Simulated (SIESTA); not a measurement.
# Short convergence ladders for MoTe₂ (P3m1, 6 atoms in the cell)

```yaml
crystal:
  lattice:
    - [1.76528, -3.05755, 0.00000]
    - [1.76528, 3.05755, 0.00000]
    - [0.00000, 0.00000, 14.00188]
  atoms:
    - { symbol: Te, position: [0.33333, 0.66667, 0.88257] }
    - { symbol: Te, position: [0.66667, 0.33333, 0.37900] }
    - { symbol: Te, position: [0.66667, 0.33333, 0.12100] }
    - { symbol: Te, position: [0.33333, 0.66667, 0.62100] }
    - { symbol: Mo, position: [0.33333, 0.66667, 0.25000] }
    - { symbol: Mo, position: [0.66667, 0.33333, 0.75000] }
```

Base method: LDA PW92, numerical atomic orbitals DZP, PseudoDojo LDA standard norm-conserving potentials (rewritten from UPF to PSML) in SIESTA.

Base settings: XC.functional = LDA; XC.authors = PW92; potentials = PseudoDojo LDA standard; PAO.BasisSize = DZP; PAO.EnergyShift = 0.01 Ry; MeshCutoff = 400 Ry; kgrid.MonkhorstPack = 4 4 1; OccupationFunction = FD; ElectronicTemperature = 0.01 eV; MaxSCFIterations = 150.

Core times come from one kind of shared machine, to one figure; runs under 30 s give none.

**The width of Fermi-Dirac smearing**

The mesh stays at the base's, so the ladder's end is converged at best in this setting alone.

This is the 2H phase, a semiconductor, so the free energy hardly changes once the width is small against the gap.

Only quantities that move along the ladder and can be compared are tabulated; pressure and forces are left out.

| ElectronicTemperature | free energy less the last step's (meV/atom) | core time / last (rough) |
|---|---|---|
| 1 eV | -976.38 | 1 |
| 0.5 eV | -154.88 | 0.7 |
| 0.2 eV | -5.06 | 0.8 |
| 0.1 eV | -0.12 | 0.8 |
| 0.02 eV | 0.00 | 1 |

Widest ElectronicTemperature that holds the free energy within 2 meV/atom of the last step, with all finer ones: 0.1 eV; the step before is off by 5.1 meV/atom.

**The SCF threshold**

In this ladder: SCF.DM.Tolerance = default; SCF.DM.Converge = false; SCF.H.Converge = false; SCF.FreeE.Converge = true.

The mesh stays at the base's, so the ladder's end is converged at best in this setting alone.

Only quantities that move along the ladder and can be compared are tabulated.

```tsv
SCF.FreeE.Tolerance	free energy less the last step's (meV/atom)	pressure (GPa)	largest difference of a force vector from the last step's (eV/Å)	core time / last (rough)
1.0E-01 eV	2.97	-4.02	0.112	0.1
1.0E-02 eV	0.03	-3.71	0.009	0.1
1.0E-03 eV	0.03	-3.71	0.009	0.1
1.0E-04 eV	0.02	-3.71	0.004	0.2
1.0E-05 eV	0.00	-3.71	0.000	0.2
1.0E-06 eV	0.00	-3.71	0.000	0.2
1.0E-07 eV	0.00	-3.71	0.000	0.1
1.0E-10 eV	0.00	-3.71	0.000	0.3
1.0E-12 eV	0.00	-3.71	0.000	1
```

Coarsest SCF.FreeE.Tolerance that holds the free energy within 2 meV/atom of the last step, with all finer ones: 1.0E-02 eV, at about 0.1 of the last step's time; the step before is off by 3.0 meV/atom.

Coarsest SCF.FreeE.Tolerance that holds the pressure within 0.05 GPa of the last step, with all finer ones: 1.0E-02 eV, at about 0.1 of the last step's time; the step before is off by 0.31 GPa.

Coarsest SCF.FreeE.Tolerance that holds the forces within 0.02 eV/Å of the last step, with all finer ones: 1.0E-02 eV, at about 0.1 of the last step's time; the step before is off by 0.11 eV/Å.

On the base run: the starting cell has typed, rounded lattice constants, without a prior relaxation at this level. Its lattice was rescaled by up to half a per cent. One atom was moved a little off its site on purpose. Spin polarisation is off. Values carry the incompleteness of an atom-centred basis. In the base run, with a pressure of about -4 GPa the cell is away from its equilibrium volume at this level.
